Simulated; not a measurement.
P on the N site in wurtzite AlN (start: the N site; 96-site cell, 2×2×2 shifted sampling). These are PBE, PAW (plane waves to 420 eV) values and carry that method's errors. Total energies of the localised charge states, counted from that of charge +1, and their image corrections (point charge with alignment); the host's valence-band maximum lies at 6.942 eV on the cells' energy zero and its gap is 4.03 eV.

```json
[
 {"charge": "+1", "moment (μB)": "1.0", "E − E(first) (eV)": "0.000", "correction (eV)": "0.294"},
 {"charge": "0", "moment (μB)": "not spin-polarised", "E − E(first) (eV)": "7.526", "correction (eV)": "0.000"}
]
```

**Question.** Derive the transition levels above the valence-band maximum and say which of them are thermodynamic.

**Answer.** A level is the Fermi energy at which two charges have equal formation energy: ε(q/q′) = [E(q′) + corr(q′) − E(q) − corr(q)] / (q − q′) − E_VBM.
ε(+1/0) = [(7.526 + 0.000) − (0.000 + 0.294)] / 1 − 6.942 = 0.29 eV
Thermodynamic levels at least 0.1 eV inside the gap: (+1/0) at 0.29 eV. They hold to tenths of an eV in this cell. Only the charges listed were compared. At charge −1 the carrier sat in host band states, shallow at most. Flagged in the runs: a host whose relaxation on this sampling wasn't shown to rest, a strain field that reaches the edge of the cell.
